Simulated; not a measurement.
System: antifluorite Na2O. Method: LC-ωPBE (plane waves, PAW).

Run with plane-wave cutoff 460 eV, 8×8×8 k mesh, Fermi–Dirac smearing 0.01 eV, scalar-relativistic PAW data made under PBE.

Properties against volume:

| V (Å³/atom) | P (GPa) | direct gap at Γ (eV) |
|---|---|---|
| 13.144 | 3.19 | 9.050 |
| 13.490 | 1.55 | 8.903 |
| 13.835 | 0.10 | 8.762 |
| 14.105 | -0.89 | 8.658 |
| 14.527 | -2.27 | 8.501 |

A straight line through the gaps at Γ against ln V gives a volume deformation potential dE_g(Γ)/d ln V of -5.5 eV: the gap at Γ widens under compression.

The program is a code for electronic structure.
